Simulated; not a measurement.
# Na2S: element substitutions

Base system: Na₂S in the anti-CdI2 type structure (space group P-3m1, No. 164; a = 4.339 Å, c = 4.181 Å).

Each row replaces one element on all its sites; cell and atoms are relaxed.

Computed with PBE-D3(BJ), without spin-orbit coupling.

Candidates:
(a) S → Te
(b) S → Se
(c) Na → Rb

Before the change:

Band gap: 1.34 eV

Question: Order them by band gap, lowest first.

Answer: (a) S → Te (0.71 eV), (b) S → Se (0.85 eV), (c) Na → Rb (1.61 eV)

With Te present, leaving out spin-orbit coupling can shift gaps and masses markedly. Swap products start from the parent's structure and symmetry; they can be hypothetical, and stability was not tested. Na2S in this structure type is a model phase that may not exist.
